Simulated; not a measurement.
Start of a relaxation of (Hf,Y)(O,F)O alloy cell HfY7F7O9 (polar orthorhombic (Pca2_1) start), prepared with a machine-learned potential:

```
CELL_PARAMETERS angstrom
     -0.06522     5.50584     5.54143
      0.06996    -5.36229     5.39828
      5.59777    -5.50461    -0.06902
ATOMIC_POSITIONS crystal
  Hf 0.27898 0.97085 0.00502
  Y  0.78407 0.45866 0.02190
  Y  0.21011 0.51133 0.98334
  Y  0.71260 0.02224 0.98489
  Y  0.75316 0.98382 0.47694
  Y  0.26009 0.49108 0.47194
  Y  0.74413 0.49387 0.53419
  Y  0.23364 0.00174 0.52592
  F  0.40517 0.96488 0.37170
  F  0.89770 0.51286 0.33907
  F  0.22826 0.65172 0.64251
  F  0.70262 0.15238 0.62660
  F  0.55291 0.35202 0.14547
  F  0.04587 0.85279 0.12832
  O  0.10472 0.26106 0.87275
  F  0.59173 0.79240 0.85642
  O  0.85485 0.63707 0.74496
  O  0.34917 0.13296 0.75387
  O  0.89045 0.09306 0.26313
  O  0.38484 0.61698 0.24666
  O  0.10879 0.89185 0.76464
  O  0.60897 0.38103 0.75695
  O  0.61049 0.87212 0.23022
  O  0.13870 0.35323 0.25257
```

The numbers are results of PBE (plane waves to 420 eV, PAW), not measurements. No spin–orbit coupling. Its k-point mesh 4×4×4, Fermi–Dirac width 0.01 eV.

Held fixed: nothing of the cell; free forces relaxed under 0.03 eV/Å.

Question: What does it relax into, and how much energy is released?

Answer: The energy falls by 0.033 eV, and the end has space group P1.

```
CELL_PARAMETERS angstrom
     -0.05251     5.51082     5.53091
      0.06850    -5.36695     5.38799
      5.59141    -5.50235    -0.06332
ATOMIC_POSITIONS crystal
  Hf 0.27675 0.97183 0.00228
  Y  0.78233 0.45762 0.02102
  Y  0.20828 0.51064 0.98338
  Y  0.71267 0.02079 0.98698
  Y  0.75328 0.98275 0.47714
  Y  0.26006 0.48729 0.47455
  Y  0.74146 0.49416 0.53359
  Y  0.23149 0.00270 0.52332
  F  0.40387 0.97365 0.36749
  F  0.89584 0.51765 0.33693
  F  0.23556 0.65133 0.64465
  F  0.70941 0.14897 0.63074
  F  0.55408 0.35341 0.14901
  F  0.04701 0.85243 0.13469
  O  0.10399 0.26337 0.86871
  F  0.59281 0.79298 0.85353
  O  0.85475 0.63639 0.74308
  O  0.35078 0.13131 0.75105
  O  0.88911 0.09397 0.26391
  O  0.38421 0.61408 0.25063
  O  0.10938 0.88908 0.76454
  O  0.60984 0.37805 0.75893
  O  0.61041 0.87240 0.22994
  O  0.13463 0.35513 0.24992
```
